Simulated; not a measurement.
## (AgCl)n/(AgBr)m (110) superlattices, rock salt type

Atoms and period relaxed at a fixed in-plane lattice; gaps are the smallest found on a 6×4×1 k-mesh and a few added k-points. This sampling can shift them by about 0.02 eV, so the gaps of rows 1 to 3 can't be ranked. Materials are held in the type named, stable or not.

All values below come from PBE (plane waves to 420 eV, PAW). Spin–orbit coupling is left out; PBE gaps are too small against experiment.

| n/m | in-plane lattice | period (Å) | PBE gap (eV) |
|---|---|---|---|
| (1) 7/7 | AgBr | 27.59 | 0.74 |
| (2) 11/3 | AgBr | 26.83 | 0.73 |
| (3) 12/2 | AgBr | 26.64 | 0.75 |
| (4) 7/7 | AgCl | 29.17 | 0.65 |
